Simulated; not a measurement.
The reference is Cs in the bcc (W type) structure (space group Im-3m, No. 229; a = 6.010 Å).

Levels (PAW, earlier PAW set): PBEsol (420 eV, no SOC); r2SCAN (500 eV, scalar-relativistic without spin-orbit coupling).

The geometry is relaxed with PBEsol.

| Item | Result |
|---|---|
| PBEsol pressure | 0.0 GPa |

### Question
Predict the pressure from r2SCAN.

### Answer
The pressure goes from zero to 0.3 GPa.

Single points use the geometry relaxed with PBEsol. Their cutoffs differ, which shifts pressures a little. No phonon test of stability was made. The final runs are not spin-polarised.
